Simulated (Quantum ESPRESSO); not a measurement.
Output of a Quantum ESPRESSO run (abridged):

```
     Message from routine setup:
     using ibrav=0 with symmetry is DISCOURAGED, use correct ibrav instead
     G-vector sticks info
     --------------------
     sticks:   dense  smooth     PW     G-vecs:    dense   smooth      PW
     Sum        2361    1885    545                85735    61445    9435

     bravais-lattice index     =            0
     lattice parameter (alat)  =      12.1555  a.u.
     unit-cell volume          =    1796.0707 (a.u.)^3
     number of atoms/cell      =            4
     number of atomic types    =            2
     number of electrons       =        39.00
     number of Kohn-Sham states=           24
     kinetic-energy cutoff     =      40.0000  Ry
     charge density cutoff     =     200.0000  Ry
     scf convergence threshold =      1.0E-11
     mixing beta               =       0.7000
     number of iterations used =            8  plain     mixing
     Exchange-correlation= SLA  PW   PSX  PSC
                           (   1   4  10   8   0   0   0)

     crystal axes: (cart. coord. in units of alat)
               a(1) = (   1.000000   0.000000   0.000000 )
               a(2) = (   0.000000   1.000000   0.000000 )
               a(3) = (   0.000000   0.000000   1.000000 )

     reciprocal axes: (cart. coord. in units 2 pi/alat)
               b(1) = (  1.000000  0.000000  0.000000 )
               b(2) = (  0.000000  1.000000  0.000000 )
               b(3) = (  0.000000  0.000000  1.000000 )

     ./rb_pbesol_v1.uspp.F.UPF
     Pseudo is Ultrasoft + core correction, Zval =  9.0
     Using radial grid of  881 points,  6 beta functions with:
     Q(r) pseudized with  8 coefficients,  rinner =    1.900   1.900   1.900
                                                       1.900   1.900

     ./cd_pbesol_v1.uspp.F.UPF
     Pseudo is Ultrasoft + core correction, Zval = 12.0
     Using radial grid of  889 points,  6 beta functions with:
     Q(r) pseudized with  6 coefficients,  rinner =    1.000   1.000   1.000
                                                       1.000   1.000

     atomic species   valence    mass     pseudopotential
     Rb                9.00    85.46780     Rb( 1.00)
     Cd               12.00   112.41400     Cd( 1.00)

     48 Sym. Ops., with inversion, found

   Cartesian axes

     site n.     atom                  positions (alat units)
         1        Rb     tau(   1) = (   0.0000000   0.5000000   0.5000000  )
         2        Rb     tau(   2) = (   0.5000000   0.0000000   0.5000000  )
         3        Rb     tau(   3) = (   0.5000000   0.5000000   0.0000000  )
         4        Cd     tau(   4) = (   0.0000000   0.0000000   0.0000000  )

     number of k points=    10  Fermi-Dirac smearing, width (Ry)=  0.0073
                       cart. coord. in units 2pi/alat
        k(    1) = (   0.0000000   0.0000000   0.0000000), wk =   0.0312500
        k(    2) = (   0.0000000   0.0000000   0.2500000), wk =   0.1875000
        k(    3) = (   0.0000000   0.0000000  -0.5000000), wk =   0.0937500
   [... 7 lines left out ...]

     Dense  grid:    85735 G-vectors     FFT dimensions: (  60,  60,  60)

     Smooth grid:    61445 G-vectors     FFT dimensions: (  50,  50,  50)

     Initial potential from superposition of free atoms

     starting charge      36.9827, renormalised to      39.0000

     negative rho (up, down):  2.327E-01 0.000E+00

     Self-consistent Calculation

     iteration #  1     ecut=    40.00 Ry     beta= 0.70
     Davidson diagonalization with overlap
     ethr =  1.00E-02,  avg # of iterations =  2.0

     negative rho (up, down):  2.145E-01 0.000E+00

     total energy              =    -273.63369496 Ry
     estimated scf accuracy    <       0.63444923 Ry

     iteration #  2     ecut=    40.00 Ry     beta= 0.70
     Davidson diagonalization with overlap
     ethr =  1.63E-03,  avg # of iterations =  2.0

     negative rho (up, down):  2.197E-01 0.000E+00

     total energy              =    -273.79765180 Ry
     estimated scf accuracy    <       0.08122219 Ry

     iteration #  3     ecut=    40.00 Ry     beta= 0.70
     Davidson diagonalization with overlap
     ethr =  2.08E-04,  avg # of iterations =  2.3

     negative rho (up, down):  2.212E-01 0.000E+00

     total energy              =    -273.81410428 Ry
     estimated scf accuracy    <       0.00304631 Ry

   [... 5 blocks of this kind left out ...]

     iteration #  9     ecut=    40.00 Ry     beta= 0.70
     Davidson diagonalization with overlap
     ethr =  4.32E-12,  avg # of iterations =  4.6

     negative rho (up, down):  2.203E-01 0.000E+00

     total energy              =    -273.81489344 Ry
     estimated scf accuracy    <          1.2E-10 Ry

     iteration # 10     ecut=    40.00 Ry     beta= 0.70
     Davidson diagonalization with overlap
     ethr =  3.15E-13,  avg # of iterations =  3.5

     negative rho (up, down):  2.203E-01 0.000E+00

     End of self-consistent calculation

          k = 0.0000 0.0000 0.0000 (  7689 PWs)   bands (ev):

   -25.7473 -25.7309 -25.7309  -9.9372  -9.9372  -9.9372  -9.8034  -9.8034
    -9.8034  -9.7612  -9.7612  -9.7612  -5.5805  -5.5805  -5.5805  -5.5790
    -5.5790  -0.6037   2.3131   4.0920   4.0920   4.0920   4.2830   4.2830

          k = 0.0000 0.0000 0.2500 (  7688 PWs)   bands (ev):

   -25.7452 -25.7330 -25.7309  -9.9241  -9.9241  -9.9151  -9.8088  -9.8088
    -9.8051  -9.7891  -9.7694  -9.7694  -5.5805  -5.5800  -5.5800  -5.5784
    -5.5777  -0.4430   2.0920   3.4411   4.0139   4.0139   4.5794   4.9727

   [... 8 blocks of this kind left out ...]

     the Fermi energy is     2.9784 ev

!    total energy              =    -273.81489344 Ry
     estimated scf accuracy    <          1.9E-12 Ry
     smearing contrib. (-TS)   =      -0.00920035 Ry
     internal energy E=F+TS    =    -273.80569309 Ry

     The total energy is F=E-TS. E is the sum of the following terms:
     one-electron contribution =    -126.76736743 Ry
     hartree contribution      =      75.25381647 Ry
     xc contribution           =     -77.61632731 Ry
     ewald contribution        =    -144.67581482 Ry

     convergence has been achieved in  10 iterations

     negative rho (up, down):  2.203E-01 0.000E+00

     Forces acting on atoms (cartesian axes, Ry/au):

     atom    1 type  1   force =     0.00000000    0.00000000    0.00000000
   [... zero for the other atoms too ...]

     Total force =     0.000000     Total SCF correction =     0.000000

     negative rho (up, down):  2.203E-01 0.000E+00
          total   stress  (Ry/bohr**3)                   (kbar)     P=       -4.96
  -0.00003373   0.00000000   0.00000000           -4.96        0.00        0.00
   0.00000000  -0.00003373   0.00000000            0.00       -4.96        0.00
   0.00000000   0.00000000  -0.00003373            0.00        0.00       -4.96

   JOB DONE.
```

Question: Reconstruct the input of this run.

Answer: Other spellings and defaults could give the same log, and not every line can be read from it. The input that was run (DFT, PBEsol, plane waves, GBRV 1.5 ultrasoft (PBESOL) pseudopotentials):

```fortran
&control
 calculation = 'scf',
 prefix = 'run',
 outdir = './tmp',
 pseudo_dir = './',
 tprnfor = .true.,
 tstress = .true.,
/
&system
 ibrav = 0,
 nat = 4,
 ntyp = 2,
 ecutwfc = 40,
 ecutrho = 200,
 occupations = 'smearing',
 smearing = 'fd',
 degauss = 0.0073499,
/
&electrons
 conv_thr = 1.0e-11,
/
ATOMIC_SPECIES
Rb    85.4678  rb_pbesol_v1.uspp.F.UPF
Cd   112.4140  cd_pbesol_v1.uspp.F.UPF
ATOMIC_POSITIONS crystal
Rb    0.0000000000    0.5000000000    0.5000000000
Rb    0.5000000000    0.0000000000    0.5000000000
Rb    0.5000000000    0.5000000000    0.0000000000
Cd    0.0000000000    0.0000000000    0.0000000000
K_POINTS automatic
4 4 4  0 0 0
CELL_PARAMETERS angstrom
   6.4324380000     0.0000000000     0.0000000000
   0.0000000000     6.4324380000     0.0000000000
   0.0000000000     0.0000000000     6.4324380000
```

The starting cell comes from a database of computed structures (which also holds hypothetical and non-ambient phases and stackings), without a prior relaxation at this level. Its lattice was rescaled by a random factor within 2.5 % of one.
